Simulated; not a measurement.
The starting structures come from a database of crystals and need not be the phases stable at ambient conditions.

 Where the default PAW files enter, the runs use the earlier of the program's two default sets.

Crystal: BaAlSiH (P3m1, not sure to be the ambient phase, 4 atoms a cell, 21.4 Å³ an atom); both levels run on this one cell.

Complex bands along the normal of (001) by the program (plane waves, PAW, no spin-orbit coupling). r2SCAN gives a gap of 0.97 eV and a slowest mid-gap decay of 0.204 1/Å.

Task: What does PBE give on the same cell, and what does that do to the current through 2 nm?

Result: Gap 0.78 eV, κ = 0.174 1/Å. The mid-gap transmission through 2 nm changes by exp(2 × 20 × (0.204 − 0.174)) = a factor of 3.3 against r2SCAN.

The program is a first-principles code.
